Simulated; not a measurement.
The reference is Si in the diamond structure (space group Fd-3m, No. 227; a = 5.4441 Å). Axes: x, y, z lie along the cube axes.

Computed with an electronic-structure code, r2SCAN, PAW, cutoff 500 eV, scalar-relativistic without spin-orbit coupling, earlier PAW set.

Base values:

```
Item       Result
--------  -------
Band gap  0.78 eV
```

It is then changed as follows: strain tensor (xx, yy, zz, yz, xz, xy) = (+0.54, −0.99, +0.05, −0.35, −1.55, −0.10) %; the atoms relax in the strained cell.

**Question.** What does the calculation give for the energy relative to the base, stress, largest internal atomic displacement and band gap after the change?

**Answer.** The energy rises by 6.0 meV/atom; the stress (xx, yy, zz, yz, xz, xy; compression positive) comes out as (-0.28, 1.26, 0.26, 0.57, 2.50, 0.16) GPa; the largest internal atomic displacement amounts to 0.011 Å; the band gap decreases by 0.303 eV, from 0.78 eV to 0.47 eV.

No phonon test of stability was made.
